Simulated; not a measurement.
The reference is C in the diamond structure (space group Fd-3m, No. 227; a = 3.5538 Å).

It is then changed as follows: Si takes the place of C on all its sites, then cell and atoms are relaxed.

Levels (PAW): PBEsol (420 eV, no SOC); PBEsol+SOC (420 eV, noncollinear with spin-orbit coupling).

The geometry is relaxed with PBEsol.

| Property | Value |
|---|---|
| PBEsol smallest direct gap | 2.52 eV |
| PBEsol valence-band top at Γ | 0.00, 0.00, 0.00 eV |
| PBEsol lowest conduction level above the VBM at special points | X 0.60 eV; U 1.10 eV; K 1.10 eV; L 1.46 eV |

### Question
What does PBEsol+SOC give at this geometry for the smallest direct gap, hole mass, valence-band top at Γ and lowest conduction level above the VBM at special points?

### Answer
The smallest direct gap falls by 0.04 eV to 2.48 eV; the hole mass (degenerate bands, along [100]) amounts to 0.19, 0.26 mₑ (at Γ); the valence-band top at Γ (three highest Kramers pairs, from the VBM) goes from 0.00, 0.00, 0.00 eV to 0.00, 0.00, -0.05 eV; the lowest conduction level above the VBM at special points goes from X 0.60 eV; U 1.10 eV; K 1.10 eV; L 1.46 eV to X 0.58 eV; U 1.08 eV; K 1.08 eV; L 1.44 eV. The threefold valence maximum splits by Δso ≈ 48 meV.

Single points use the geometry relaxed with PBEsol. Differences between runs with and without spin-orbit coupling are approximate. Effective masses come from finite differences of ±0.01 Å⁻¹. No phonon test of stability was made.
